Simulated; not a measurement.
The reference is CrCuO$_{2}$ (space group R-3m, No. 166; a = 3.013 Å, c = 17.112 Å (hexagonal axes); ferromagnetic). Axes: x lies along a and z along c of the hexagonal cell.

Level of theory: PBE (PAW, without spin-orbit coupling).

It is then changed as follows: tensor shear ε_yz = +0.42 % (engineering shear γ = 0.0084); the atoms relax in the strained cell.

Problem. How does this affect the energy relative to the base?

Solution. The energy stays essentially unchanged.

Problem. What happens to the stress?

Solution. The stress (xx, yy, zz, yz, xz, xy; compression positive) amounts to (0.0, 0.0, 0.0, -0.3, 0.0, 0.0) GPa.

No phonon test of stability was made. No Hubbard U is applied and the magnetic state is the run's own (CrCuO2 ferromagnetic); other magnetic orders, which need larger cells, were not tried and can change the gap.
